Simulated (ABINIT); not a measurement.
ABINIT run on InBi in a hypothetical zincblende-type cell (R3m because one atom is moved off its site, 2 atoms in the cell; real InBi is tetragonal): self-consistent single point.

Level of theory: PBEsol, norm-conserving pseudopotentials (PseudoDojo nc-sr-04 PBEsol standard) (plane waves; ABINIT).

The change in words: lattice scaled by 0.98; ngkpt: 4 4 4 → 7 7 7. Reference geometry:
```yaml
crystal:
  lattice:
    - [0.00000, 3.39369, 3.39369]
    - [3.39369, 0.00000, 3.39369]
    - [3.39369, 3.39369, 0.00000]
  atoms:
    - { symbol: In, position: [0.00425, 0.00425, 0.00425] }
    - { symbol: Bi, position: [0.25000, 0.25000, 0.25000] }
```

Reference input (self-consistent single point, DFT, PBEsol, plane waves, norm-conserving pseudopotentials (PseudoDojo nc-sr-04 PBEsol standard)): pseudos = [In.upf, Bi.upf]; ecut = 35 Ha; occopt = 7; tsmear = 0.00367493 Ha; ngkpt = 4 4 4; nshiftk = 1; shiftk = 0 0 0; potentials = PseudoDojo nc-sr-04 PBEsol standard; nband = 19; kptopt = 1; nstep = 50; tolvrs = 1e-11. This run's input differs from it in these lines:

```diff
@@ -5,5 +5,5 @@
 rprim
-         0.0000000000    3.3936910000    3.3936910000
-         3.3936910000   -0.0000000000    3.3936910000
-         3.3936910000    3.3936910000   -0.0000000000
+         0.0000000000    3.3258170000    3.3258170000
+         3.3258170000    0.0000000000    3.3258170000
+         3.3258170000    3.3258170000    0.0000000000
 natom 2
@@ -13,4 +13,4 @@
 xcart
-         0.0545502245    0.0545502245    0.0545502245
-         3.2065732708    3.2065732708    3.2065732708
+         0.0534592171    0.0534592171    0.0534592171
+         3.1424416353    3.1424416353    3.1424416353
 ecut 35 Ha
@@ -20,3 +20,3 @@
 kptopt 1
-ngkpt 4 4 4
+ngkpt 7 7 7
 nshiftk 1
```

Output (repeated stretches shortened):

```
--- !BeginCycle
solver: {iscf: 7, nstep: 50, nline: 4, wfoptalg: 0, }
tolerances: {tolvrs: 1.00E-11, }
...

     iter   Etot(hartree)      deltaE(h)  residm     vres2
 ETOT  1  -147.03793866599    -1.470E+02 7.101E-01 2.033E+02
 ETOT  2  -147.93843043918    -9.005E-01 1.410E-01 2.134E+02
 ETOT  3  -147.96906409197    -3.063E-02 1.637E-02 2.774E+01
 ETOT  4  -147.97282124225    -3.757E-03 3.963E-03 2.654E+00
 ETOT  5  -147.97321738036    -3.961E-04 8.642E-04 6.116E-02
   [... 5 lines left out ...]
 ETOT 11  -147.97322758209    -7.105E-12 4.571E-04 1.018E-08
 ETOT 12  -147.97322758209    -9.635E-12 4.218E-04 2.695E-09
 ETOT 13  -147.97322758209     5.599E-12 2.690E-04 9.567E-11
 ETOT 14  -147.97322758209     1.961E-12 2.306E-04 3.722E-12
 At SCF step   14       vres2   =  3.72E-12 < tolvrs=  1.00E-11 =>converged.

 Cartesian components of stress tensor (hartree/bohr^3)
  sigma(1 1)= -4.41249756E-05  sigma(3 2)= -1.81401917E-05
  sigma(2 2)= -4.41249756E-05  sigma(3 1)= -1.81401917E-05
  sigma(3 3)= -4.41249756E-05  sigma(2 1)= -1.81401917E-05

 ----iterations are completed or convergence reached----

 reduced coordinates (array xred) for    2 atoms
       0.004252999981      0.004252999981      0.004252999981
       0.249999998906      0.249999998906      0.249999998906
 cartesian forces (eV/Angstrom) at end:
    1     -0.17242896802769    -0.17242896802769    -0.17242896802769
    2      0.17242896802769     0.17242896802769     0.17242896802769
 frms,max,avg= 1.7242897E-01 1.7242897E-01   9.670E-08  9.670E-08  9.670E-08 e/A
   [... lines left out ...]
 Fermi (or HOMO) energy (hartree) =   0.13765   Average Vxc (hartree)=  -0.33554
   [... lines left out ...]
total_energy        : -1.47973227582087E+02
total_energy_eV     : -4.02655629673932E+03
band_energy         : -1.11353152266819E+01
...

-Cartesian components of stress tensor (GPa)         [Pressure=  1.2982E+00 GPa]
- sigma(1 1)= -1.29820138E+00  sigma(3 2)= -5.33702775E-01
- sigma(2 2)= -1.29820138E+00  sigma(3 1)= -5.33702775E-01
- sigma(3 3)= -1.29820138E+00  sigma(2 1)= -5.33702775E-01

 Calculation completed.
```

The run converged in 14 iterations. Against the reference run the free energy goes down by 67.1 meV/atom, the pressure goes from -0.49 to 1.30 GPa and the largest force goes from 0.258 to 0.299 eV/Å. These differences mix the compression with the denser k-mesh. The 4 4 4 mesh is coarse for this cell with partly filled bands, so the fall in energy doesn't show that the smaller cell is more stable.

The starting cell comes from a database of computed structures (which also holds hypothetical and non-ambient phases and stackings), without a prior relaxation at this level. Its lattice was rescaled by up to half a per cent. One atom was moved a little off its site on purpose. For this run, on top of that: lattice scaled by 0.98.

Cost on one core of a shared machine: roughly 2 min.
